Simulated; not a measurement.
Consider MgO in the rock salt structure (space group Fm-3m, No. 225; a = 4.215 Å).

Modification: a fraction x = 0.75 of the O sites is given to Se, ordered in a cell of 8 atoms (starting symmetry C2/m) and fully relaxed.

Levels (PAW, earlier PAW set): PBEsol (420 eV, no spin-orbit coupling); r2SCAN (500 eV, no spin-orbit coupling); HSE06 (420 eV, no spin-orbit coupling); PBEsol+SOC (420 eV, spin-orbit coupling included).

At the geometry relaxed with PBEsol, these levels gave the following band gaps, in shuffled order: (a) 0.92 eV, (b) 1.65 eV, (c) 1.90 eV, (d) 0.84 eV.

Match each gap to its level.

(a) PBEsol; (b) r2SCAN; (c) HSE06; (d) PBEsol+SOC.

Single points use the geometry relaxed with PBEsol. The spin-orbit shifts are approximate. Each cell is one ordered arrangement of few atoms, which overstates ordering effects compared with a random alloy. Stability against distortions was not tested.
